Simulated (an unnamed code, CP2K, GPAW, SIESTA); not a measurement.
**One structure in several programs: PtS2 (P-3m1, 3 atoms in the cell)**

Band-structure calculation.

```yaml
crystal:
  lattice:
    - [1.79106, -3.10221, 0.00000]
    - [1.79106, 3.10221, 0.00000]
    - [0.00000, 0.00000, 5.09998]
  atoms:
    - { symbol: Pt, position: [0.00000, 0.00000, 0.00000] }
    - { symbol: S, position: [0.33333, 0.66667, 0.23000] }
    - { symbol: S, position: [0.66667, 0.33333, 0.77000] }
```

Shared settings, as the unnamed code writes them: kpoints.mp_grid.grid = 6 6 4; scf.occupations.method = fermi_dirac; scf.occupations.width = 0.0015 Ry. Potentials and cutoffs stand in the table.

```json
[
 {"code": "CP2K", "model": "PBE, GPW, DZVP-MOLOPT-SR-GTH basis, GTH-PBE potentials (GTH_POTENTIALS)", "gap along the path (eV)": "0.94", "smallest direct gap (eV)": "1.48", "cutoff": "grid 500 Ry"},
 {"code": "GPAW", "model": "PBE, GPAW PAW datasets PBE (gpaw-data 1.0.1)", "gap along the path (eV)": "0.91", "smallest direct gap (eV)": "1.53", "cutoff": "600 eV"},
 {"code": "unnamed code", "model": "PBE, default PAW files", "gap along the path (eV)": "0.97", "smallest direct gap (eV)": "1.45", "cutoff": "default"},
 {"code": "SIESTA", "model": "GGA PBE, numerical atomic orbitals DZP, PseudoDojo PBE standard norm-conserving potentials (rewritten from UPF to PSML)", "gap along the path (eV)": "0.83", "smallest direct gap (eV)": "1.48", "cutoff": "grid 300 Ry"}
]
```

On the unnamed code's run: spin-orbit coupling is off.

The spread over the programs that give each value: gap along the path within 0.14 eV; smallest direct gap within 0.08 eV. Part of this spread can come from the sampling of the path: GPAW took 40 points over the whole path, the others 8 per segment, and the unnamed code's path leaves out the segments L–M and K–H, which the others include. The path also misses a band edge: on the 6 6 4 mesh the gap is smaller in every program (CP2K 0.89, GPAW 0.88, the unnamed code 0.90, SIESTA 0.79 eV), so the gap along the path is not the crystal's fundamental gap.

CP2K and SIESTA use small atom-centred bases, whose incompleteness enters pressures, forces and empty levels differently from a plane-wave cutoff.

The starting cell has typed, rounded lattice constants, without a prior relaxation at this level. Its lattice was rescaled by a random factor within 2.5 % of one.

Left out of this page: Quantum ESPRESSO, Elk and FLEUR (not drawn, or without a comparable value).

Keys are those of the unnamed code.
